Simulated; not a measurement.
System: Cl vacancy in CaCl2 (Pnnm) (charge state +1). The step: a nearby Cl atom hops onto the vacant site; the atom moves 3.67 Å along (0.08, 0.47, 0.48) of the unit cell; the moving atom starts with neighbours Ca at 2.74, Ca at 2.78, Ca at 2.82 Å and ends with Ca at 2.72, Ca at 2.79, Ca at 2.82; Cl at 3.53 Å. DFT values are from the program (plane-wave PAW, 420 eV unless said) in a cell of 72 host sites, spin-restricted, static, with no finite-size correction. The charge state is imposed; whether it is stable for some Fermi level was not computed. Forms of the defect that were not tried may lie lower. For the PBE band: the saddle point's order was not checked.

```csv
Level,Forward barrier (eV),Cost of the band or of the saddle's single point
"CHGNet universal potential (has no charge state), its own band",0.30,-
"PBE, the Γ point alone, band relaxed",0.45,very roughly 16 core-minutes
"PBE, a 2×2×2 k-point mesh shifted by half a step, same geometries",0.46,very roughly 5 core-minutes
```

The program is an electronic-structure code.
